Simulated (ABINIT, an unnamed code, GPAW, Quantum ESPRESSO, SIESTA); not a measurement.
## Code comparison for Li3Rh (Fm-3m, 4 atoms in the cell)

Self-consistent single point.

```xyz
4
Lattice="0.0000 2.9814 2.9814 2.9814 0.0000 2.9814 2.9814 2.9814 0.0000" Properties=species:S:1:pos:R:3 pbc="T T T"
Li     1.4907     1.4907     1.4907
Li     4.4721     4.4721     4.4721
Li     2.9814     2.9814     2.9814
Rh     0.0000     0.0000     0.0000
```

Shared settings, as the unnamed code writes them: kpoints.mp_grid.grid = 2 2 2; scf.occupations.method = fermi_dirac; scf.occupations.width = 0.0073 Ry. Potentials and cutoffs stand in the table.

```csv
code,model,pressure (GPa),cutoff
SIESTA,"GGA PBEsol, numerical atomic orbitals DZP, PseudoDojo PBEsol standard norm-conserving potentials (rewritten from UPF to PSML)",2.81,grid 400 Ry
GPAW,"PBEsol, GPAW PAW datasets PBEsol (made by gpaw-setup)",5.43,600 eV
Quantum ESPRESSO,"PBEsol, PseudoDojo standard norm-conserving (PBESOL) pseudopotentials",5.06,90 Ry
ABINIT,"PBEsol, norm-conserving pseudopotentials (PseudoDojo nc-sr-04 PBEsol standard)",5.05,44 Ha
unnamed code,"PBEsol, PAW files made with PBE",5.02,default
```

On the unnamed code's run: spin polarisation is off.

The spread over the programs that give each value: pressure within 2.62 GPa.

SIESTA uses small atom-centred bases, whose incompleteness enters pressures, forces and empty levels differently from a plane-wave cutoff. The unnamed code's pressure is given at a fixed set of plane waves, as the other plane-wave codes print theirs. In the pressure, SIESTA (by 2.24) lies more than 1 GPa from the median of the plane-wave programs.

On the base mesh (5 5 5) the same programs gave: the unnamed code pressure -0.50 GPa; Quantum ESPRESSO pressure -0.46 GPa; ABINIT pressure -0.48 GPa; GPAW pressure -0.10 GPa; SIESTA pressure -0.67 GPa.

The 2 2 2 mesh is far from converged: going to 5 5 5 changes every program's pressure by more than the programs differ from one another. SIESTA's large offset on 2 2 2 nearly vanishes on 5 5 5, so its basis alone doesn't explain it. The table compares the programs at equal settings and doesn't give the crystal's true pressure.

The starting cell comes from a database of computed structures (which also holds hypothetical and non-ambient phases and stackings), without a prior relaxation at this level.

Left out of this page: CP2K (on another mesh); Elk and FLEUR (not drawn, or without a comparable value).

Keys are those of the unnamed code.
